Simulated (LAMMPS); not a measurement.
Chemical order in Cu (fcc) with 25 % of Cu sites Pd, bulk, by atom swaps with MD.

Level of theory: classical MD, pair style eam, the elements' _u3.eam files (universal-3 set of Foiles, Baskes and Daw), run in LAMMPS.

| T (K) | Warren-Cowley parameter Cu-Pd, first shell (negative: neighbours more often than at random; error set to 0.002 at least) | energy change from random order |
|---|---|---|
| 300 | -0.178 ± 0.002 | -13 meV/atom |
| 440 | -0.147 ± 0.005 | -10 meV/atom |
| 1030 | -0.091 ± 0.004 | -7 meV/atom |

The ± values are statistical; the model's systematic error is not in them. Each run started from random order and made about 17 swap attempts per atom. At 300 K the order was still growing when the run ended, so that row understates the model's equilibrium order by more than its ±; the 440 K row may not have settled fully either.
